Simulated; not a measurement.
Take CdSe in the zinc blende structure (space group F-43m, No. 216) as the base.

```xyz
2
Lattice="0.0000 3.0981 3.0981 3.0981 0.0000 3.0981 3.0981 3.0981 0.0000" Properties=species:S:1:pos:R:3 pbc="T T T"
Se     4.6472     4.6472     4.6472
Cd     0.0000     0.0000     0.0000
```

Cartesian axes are those of the cell as printed.

All numbers come from PBE (PAW, spin-orbit coupling left out).

Base values:

| Quantity | Result |
|---|---|
| Band gap | 0.49 eV |

The change: a free-standing slab of 5 layers (10 atoms, 2 a layer) is cut normal to [110], with 15 Å of vacuum and the in-plane cell held at bulk.

**Question.** What happens to the band gap, gap character and change of the spacing d12 from its bulk value of 2.191 Å?

**Answer.** The band gap rises by 0.72 eV, from 0.49 eV to 1.21 eV; the gap character comes out as direct at Γ; the change of the spacing d12 from its bulk value of 2.191 Å is -9.3 %.

Stability against distortions was not tested. Labels are those of the standard path for the cell's own space group.
